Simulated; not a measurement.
```yaml
crystal:
  lattice:
    - [4.07074, 0.00000, 0.00000]
    - [0.00000, 4.07074, 0.00000]
    - [0.00000, 0.00000, 39.86384]
  atoms:
    - { symbol: La, position: [0.00000, 0.00000, 0.00584] }
    - { symbol: O, position: [0.50000, 0.50000, 0.99677] }
    - { symbol: Sc, position: [0.50000, 0.50000, 0.05194] }
    - { symbol: O, position: [0.50000, 0.00000, 0.04269] }
    - { symbol: O, position: [0.00000, 0.50000, 0.04269] }
    - { symbol: Na, position: [0.00000, 0.00000, 0.10822] }
    - { symbol: O, position: [0.50000, 0.50000, 0.10462] }
    - { symbol: Nb, position: [0.50000, 0.50000, 0.15173] }
    - { symbol: O, position: [0.50000, 0.00000, 0.15415] }
    - { symbol: O, position: [0.00000, 0.50000, 0.15415] }
    - { symbol: Na, position: [0.00000, 0.00000, 0.20198] }
    - { symbol: O, position: [0.50000, 0.50000, 0.20402] }
    - { symbol: Nb, position: [0.50000, 0.50000, 0.25158] }
    - { symbol: O, position: [0.50000, 0.00000, 0.25383] }
    - { symbol: O, position: [0.00000, 0.50000, 0.25383] }
    - { symbol: Na, position: [0.00000, 0.00000, 0.29983] }
    - { symbol: O, position: [0.50000, 0.50000, 0.30337] }
    - { symbol: Nb, position: [0.50000, 0.50000, 0.35105] }
    - { symbol: O, position: [0.50000, 0.00000, 0.35328] }
    - { symbol: O, position: [0.00000, 0.50000, 0.35328] }
    - { symbol: Na, position: [0.00000, 0.00000, 0.39884] }
    - { symbol: O, position: [0.50000, 0.50000, 0.40274] }
    - { symbol: Nb, position: [0.50000, 0.50000, 0.45044] }
    - { symbol: O, position: [0.50000, 0.00000, 0.45267] }
    - { symbol: O, position: [0.00000, 0.50000, 0.45267] }
    - { symbol: Na, position: [0.00000, 0.00000, 0.49811] }
    - { symbol: O, position: [0.50000, 0.50000, 0.50210] }
    - { symbol: Nb, position: [0.50000, 0.50000, 0.54981] }
    - { symbol: O, position: [0.50000, 0.00000, 0.55203] }
    - { symbol: O, position: [0.00000, 0.50000, 0.55203] }
    - { symbol: Na, position: [0.00000, 0.00000, 0.59741] }
    - { symbol: O, position: [0.50000, 0.50000, 0.60145] }
    - { symbol: Nb, position: [0.50000, 0.50000, 0.64917] }
    - { symbol: O, position: [0.50000, 0.00000, 0.65139] }
    - { symbol: O, position: [0.00000, 0.50000, 0.65139] }
    - { symbol: Na, position: [0.00000, 0.00000, 0.69664] }
    - { symbol: O, position: [0.50000, 0.50000, 0.70080] }
    - { symbol: Nb, position: [0.50000, 0.50000, 0.74855] }
    - { symbol: O, position: [0.50000, 0.00000, 0.75074] }
    - { symbol: O, position: [0.00000, 0.50000, 0.75074] }
    - { symbol: Na, position: [0.00000, 0.00000, 0.79546] }
    - { symbol: O, position: [0.50000, 0.50000, 0.80013] }
    - { symbol: Nb, position: [0.50000, 0.50000, 0.84800] }
    - { symbol: O, position: [0.50000, 0.00000, 0.85006] }
    - { symbol: O, position: [0.00000, 0.50000, 0.85006] }
    - { symbol: Na, position: [0.00000, 0.00000, 0.89256] }
    - { symbol: O, position: [0.50000, 0.50000, 0.89942] }
    - { symbol: Nb, position: [0.50000, 0.50000, 0.94804] }
    - { symbol: O, position: [0.50000, 0.00000, 0.95070] }
    - { symbol: O, position: [0.00000, 0.50000, 0.95070] }
```

Computed with PBE (plane waves to 420 eV, PAW). Scalar-relativistic, without spin–orbit coupling; the runs are not spin-polarised. Its k-point mesh 9×9×1, Fermi–Dirac width 0.05 eV.

**Question.** This cell holds two materials in layers. Name them, and give the strain of the thicker layer's material, as a bulk crystal of the cubic perovskite type, when held on this in-plane lattice, in plane and along the normal.

**Answer.** A (001) superlattice of 1 unit cells of LaScO3 and 9 of NaNbO3 (both in the cubic perovskite type), in-plane lattice that of LaScO3; the cell holds La1O30Sc1Na9Nb9 (LaScO3 and NaNbO3 held in this type, which need not be the stable form; untilted, as the cell's symmetry holds it, where a distortion can lie lower; ending in P4mm with a mean c/a of 0.98, so no longer cubic).
* **strain of bulk NaNbO3 held on this lattice, in plane and along the normal**: +2.38 %, then -0.78 %
